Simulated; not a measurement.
Starting structure for a constructed model of the (111) surface of fcc Al, a pseudomorphic layer of Nb in the other hollow (bottom of the slab: a bare face, its two planes held).

```xyz
7
Lattice="2.8581 0.0000 0.0000 -1.4290 2.4752 0.0000 0.0000 0.0000 30.5000" Properties=species:S:1:pos:R:3 pbc="T T T"
Al     0.0000     1.6501     8.1812
Al     1.4290     0.8251    10.5149
Al     0.0000     0.0000    12.8485
Al     0.0000     1.6501    15.1821
Al     1.4290     0.8251    17.5157
Al     0.0000     0.0000    19.8494
Nb     1.4290     0.8251    22.3188
```

Level of theory: PBE (plane waves to 420 eV, PAW).

Slab: 7 atoms, 14.1 Å thick at the start with caps and adatoms; k 15x15x1, smearing 0.1 eV, dipole-corrected; 2 atoms held, the rest relaxed; symmetry of the start imposed; no spin, no spin-orbit, no U. Held atoms (counted from 1): 1, 2.

Question: Which atoms move most when this structure relaxes, how far, and what energy is gained?

Answer: the energy falls by 0.071 eV. In PBE it lies 0.06 eV a 1x1 cell over the lowest computed structure of the same composition (a pseudomorphic layer of Nb in the host's stacking). Moves over a fifth of the largest (Å, atoms counted from 1):

| atom | Δx | Δy | Δz |
|---|---|---|---|
| Nb7 | 0.00 | 0.00 | -0.17 |

Path of the relaxation:

```csv
step,E − E_final (eV),largest force component (eV/Å)
1,0.071,0.673
2,0.043,0.817
3,0.001,0.080
4,0.000,0.006
5,0.000,0.006
```
